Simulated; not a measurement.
Consider a (001) superlattice of 6 double layers of ZnTe and 6 of CdSe (both in the zinc blende type), in-plane lattice that of GaSb; the last plane of CdSe is replaced by that of ZnTe, so both interfaces are alike; the cell holds Zn6Te7Cd6Se5 (CdSe held in this type, which need not be the stable form). Offsets are the edge of CdSe less that of ZnTe.

Method: PBE (plane waves to 420 eV, PAW). Spin–orbit coupling is left out; with elements this heavy it can move edges by tenths of an eV. Its k-point mesh 6×6×1, Fermi–Dirac width 0.01 eV.

Q: Predict its period, gap and band alignment.

A: 
```
Property                                                                                 Value
-----------------------------------------------------------------------  ---------------------
period                                                                                 37.36 Å
in-plane lattice vector                                                                4.400 Å
strain of bulk ZnTe held on this lattice, in plane and along the normal  +0.68 %, then -0.76 %
strain of bulk CdSe held on this lattice, in plane and along the normal  +0.42 %, then -0.58 %
PBE gap of the superlattice over the mesh and listed points off it                     0.44 eV
valence offset, CdSe less ZnTe (PBE)                                                  -0.51 eV
conduction offset, CdSe less ZnTe (PBE)                                               -1.05 eV
alignment (PBE)                                                          type III (broken gap)
```

The offsets and the alignment are those of the strained bulk edges; confinement in the thin layers opens the superlattice's gap. The bulk edges overlap only barely, and because PBE makes the gaps too small: the real pair is of type II (staggered).
